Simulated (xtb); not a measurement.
xtb 6.7.1, GFN2-xTB: Ti(OMe)3(MeCp) (C[O][Ti+]([O]C)[O]C.C[c-]1cccc1), 29 atoms. The geometry is a generated start, not checked to be a minimum at this level.

```
Property                                                                                                       Result
------------------------  -------------------------------------------------------------------------------------------
method                                                                                                       GFN2-xTB
--acc                                                                                                     1 (default)
--etemp (K)                                                                                             300 (default)
detailed input (--input)  none: ANC optimiser, Lindh (1995) Hessian, microcycle=20, maxdispl=1.0, hlow=0.01 (default)
basis functions                                                                                                    74
valence electrons                                                                                                  74
```

```xyz
29

Ti    -0.1885     0.0550    -0.1941
O     -1.2363    -0.2259    -1.5485
C     -1.6498    -1.3917    -2.1770
H     -2.5190    -1.1804    -2.8201
H     -0.8439    -1.8049    -2.8090
H     -1.9404    -2.1506    -1.4297
O      1.3210     0.3622    -0.9873
C      1.6247     0.7475    -2.2811
H      1.6539     1.8483    -2.3564
H      2.6147     0.3579    -2.5687
H      0.8696     0.3669    -2.9915
O      0.0924    -1.5393     0.4246
C      1.0093    -2.5163     0.0796
H      1.5185    -2.2658    -0.8680
H      1.7695    -2.6214     0.8700
H      0.5024    -3.4886    -0.0349
C      0.9701     0.5445     2.9666
C     -0.0245     1.0009     1.9342
C     -1.3466     0.5203     1.7801
C     -1.9680     1.2579     0.7490
C     -1.0296     2.1843     0.2486
C      0.1669     2.0322     0.9898
H      1.6950     1.3326     3.1693
H      1.5120    -0.3415     2.6252
H      0.4611     0.2921     3.8976
H     -1.8313    -0.2047     2.4240
H     -3.0117     1.1959     0.4639
H     -1.2335     2.9637    -0.4763
H      1.0420     2.6689     0.9203
```

Charge 0 and multiplicity 1 are set for this test and not shown to be the ground state.

The structure is relaxed from this start with --opt LEVEL for the levels crude, sloppy, loose, lax, normal, tight, vtight, extreme, once each. Up to the end of the extreme run atoms move by at most 0.95 Å along an axis.

**Question.** What is the loosest level that ends within 5 meV of the extreme run, and how many cycles does it take?

**Answer.** normal: 51 cycles against 68, ending 0.47 meV above.

```csv
level,cycles,energy above the extreme run (meV),gradient norm (eV/Å)
crude,1,45,0.17
sloppy,1,45,0.17
loose,1,45,0.17
lax,17,15,0.12
normal,51,0.47,0.046
tight,57,0.050,0.020
vtight,67,under 0.01,0.0023
extreme,68,—,0.0014
```
